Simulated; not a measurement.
Take B (space group Cmce, No. 64; a = 2.938 Å, b = 5.324 Å, c = 3.264 Å) as the base.

(Cell as relaxed with PBE. This is a hypothetical form of boron at these pressures, not one of its ordinary phases built of B₁₂ icosahedra.)

Levels (PAW): PBE (420 eV, scalar-relativistic without spin-orbit coupling); PBEsol (420 eV, no spin-orbit coupling).

Each level relaxes its own structure.

```json
[
 {"base": "volume per atom", "PBE": "6.38 Å³", "PBEsol": "6.30 Å³"},
 {"base": "band gap", "PBE": "zero", "PBEsol": "zero"}
]
```

Modification: cell and atoms relaxed at P = 5 GPa.

```csv
quantity,PBE,PBEsol
volume per atom,6.27 Å³,?
band gap,zero,?
```

Task: What does PBEsol give?

Result: 
- volume per atom, PBEsol: 6.19 Å³
- band gap, PBEsol: zero

PBE's volume per atom lies 0.07 Å³ above PBEsol's (1.2 %); the two agree on the band gap. Neither level is exact; PBEsol is the comparison here, not a measurement.

Each relaxation kept the symmetry of its starting cell; stability was not tested.
